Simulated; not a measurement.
The slab is wurtzite AlN(10-10), 3x2 cell, 3 double layers, lowest double layer fixed; cell 9.3 x 10.0 Å; about 6 Å thick over the host's atoms, 24 atoms held. All values below come from PBE-D3(BJ) (plane waves to 420 eV, PAW). Sampling: 1x1x1 k points. The slab states were run without spin polarisation. Slab thickness, cell and mesh are as stated and are not converged limits. Electronic energies at 0 K: ends relaxed, saddle points by climbing-image NEB or a search from the band's top, no zero-point energy. The saddle order is not shown. The ends were relaxed from one prepared geometry each.

Elementary step: C2H2 binds by two atoms to two surface sites (to an N site 1.8 Å from the first).

Start:

| atom | x (Å) | y (Å) | z (Å) |
|---|---|---|---|
| N(3) | 1.582 | 4.344 | 6.378 |
| Al(14) | 1.560 | 7.415 | 6.435 |
| N(27) | 4.647 | 4.344 | 6.378 |
| N(36) | 3.114 | 6.879 | 7.210 |
| Al(37) | 3.114 | 5.086 | 7.147 |
| Al(38) | 4.669 | 7.414 | 6.435 |
| C(a0) | 3.117 | 3.911 | 9.228 |
| C(a1) | 3.120 | 5.093 | 9.535 |
| H(a2) | 3.123 | 6.120 | 9.844 |
| H(a3) | 3.116 | 2.896 | 8.759 |

End:

```
atom    x (Å)  y (Å)   z (Å)
------  -----  -----  ------
N(3)    1.560  4.341   6.348
Al(14)  1.531  7.420   6.410
N(27)   4.668  4.341   6.348
N(36)   3.114  6.834   7.233
Al(37)  3.114  4.826   7.280
Al(38)  4.697  7.420   6.410
C(a0)   3.114  5.410   9.131
C(a1)   3.114  6.682   8.679
H(a2)   3.115  7.598   9.293
H(a3)   3.115  5.168  10.191
```

### Question
Give the geometry at the top of the path.

### Answer
```
atom    x (Å)  y (Å)  z (Å)
------  -----  -----  -----
N(3)     1.57   4.34   6.36
Al(14)   1.55   7.41   6.44
N(27)    4.66   4.34   6.36
N(36)    3.11   6.84   7.21
Al(37)   3.11   5.02   7.14
Al(38)   4.68   7.41   6.44
C(a0)    3.11   4.60   9.21
C(a1)    3.11   5.84   9.31
H(a2)    3.11   6.85   9.66
H(a3)    3.11   3.58   9.56
```
It lies 0.30 eV over the start.
